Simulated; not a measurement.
Start from TiPbO3 in the cubic perovskite structure (space group Pm-3m, No. 221; a = 3.935 Å).

Level of theory: DFT with r2SCAN, PAW potentials and a 500 eV plane-wave cutoff, no spin-orbit coupling.

One change was made to it. Results:

The gap character changes from indirect, X → Γ to direct at X; the band gap drops by 0.06 eV to 1.86 eV; the lattice parameter a drops by 0.055 Å to 3.880 Å.

Problem. Which of these changes matches the shifts?
(A) 9 GPa
(B) 30 GPa
(C) −1 GPa
(D) 18 GPa
(E) −2 GPa

Solution. A, 9 GPa. For comparison, the band gap in the other runs: 30 GPa gives 1.70 eV; 18 GPa gives 1.79 eV; −2 GPa gives 1.93 eV; −1 GPa gives 1.93 eV.

The change from indirect to direct is a near-tie, not a marked change of the bands: the lowest conduction band is almost flat between Γ and X, and the starting cell already has an indirect gap of 1.919 eV beside a direct one of 1.925 eV. The lattice parameter and the size of the gap are the firmer clues.

Spin-orbit coupling is missing from the scalar runs, and it is large for Pb. Each relaxation kept the symmetry of its starting cell; stability was not tested. The cell may lie outside the range where this phase exists. Run without spin polarisation: TiPbO3.
